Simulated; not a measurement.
Consider a (001) superlattice of 7 unit cells of PbZrO3 and 3 of LaScO3 (both in the cubic perovskite type), in-plane lattice that of LaScO3; the cell holds Pb7O30Zr7La3Sc3 (PbZrO3 and LaScO3 held in this type, which need not be the stable form; untilted, as the cell's symmetry holds it, where a distortion can lie lower; ending in polar P4mm, with cations and oxygens of the PbZrO3 layers shifted apart along the normal, so no longer cubic).

Computed with PBE (plane waves to 420 eV, PAW). No spin–orbit coupling; with elements this heavy it can move edges by tenths of an eV. Its k-point mesh 9×9×1, Fermi–Dirac width 0.05 eV.

### Question
Predict its period.

### Answer
```
Item                                                                                                                                                                                    Result
-------------------------------------------------------------------------  -------------------------------------------------------------------------------------------------------------------
period                                                                                                                                                                                 44.32 Å
in-plane lattice vector                                                                                                                                                                4.071 Å
strain of bulk PbZrO3 held on this lattice, in plane and along the normal                                                                                                -2.76 %, then +1.84 %
band offsets                                                               not given, since the middle of a layer isn't like its bulk (the averaged potential bends, or planes rumple or pair)
```
